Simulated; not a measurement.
Start of a relaxation of TiSe2 on CaF2-ML (TiSe2 octahedral (1T); facing Se atop F, held by symmetry; CaF2-ML a predicted or substrate-bound sheet, here free; layers strained to one cell):

```yaml
crystal:
  lattice:
    - [3.59184, 0.00000, 0.00000]
    - [-1.79592, 3.11062, 0.00000]
    - [0.00000, 0.00000, 26.10000]
  atoms:
    - { symbol: F, position: [0.66667, 0.33333, 0.34483] }
    - { symbol: Ca, position: [0.00000, 0.00000, 0.38123] }
    - { symbol: F, position: [0.33333, 0.66667, 0.41762] }
    - { symbol: Se, position: [0.33333, 0.66667, 0.53640] }
    - { symbol: Ti, position: [0.66667, 0.33333, 0.59579] }
    - { symbol: Se, position: [0.00000, 0.00000, 0.65517] }
```

Method: PBE+D3(BJ) (plane waves to 420 eV, PAW). Scalar-relativistic, without spin–orbit coupling; the runs are not spin-polarised. Its k-point mesh 15×15×1, Fermi–Dirac width 0.05 eV. A dipole correction is on.

Held fixed: the whole cell; free forces relaxed under 0.012 eV/Å.

Task: What does it relax into, and how much energy is released?

Result: The energy falls by 0.019 eV, and the end has space group P3m1, which the start had and the run cannot lower; the largest move of an atom within the cell is 0.111 Å (Se4).

```yaml
crystal:
  lattice:
    - [3.59184, 0.00000, 0.00000]
    - [-1.79592, 3.11062, 0.00000]
    - [0.00000, 0.00000, 26.10000]
  atoms:
    - { symbol: F, position: [0.66667, 0.33333, 0.34161] }
    - { symbol: Ca, position: [0.00000, 0.00000, 0.37851] }
    - { symbol: F, position: [0.33333, 0.66667, 0.41492] }
    - { symbol: Se, position: [0.33333, 0.66667, 0.54065] }
    - { symbol: Ti, position: [0.66667, 0.33333, 0.59858] }
    - { symbol: Se, position: [0.00000, 0.00000, 0.65678] }
```
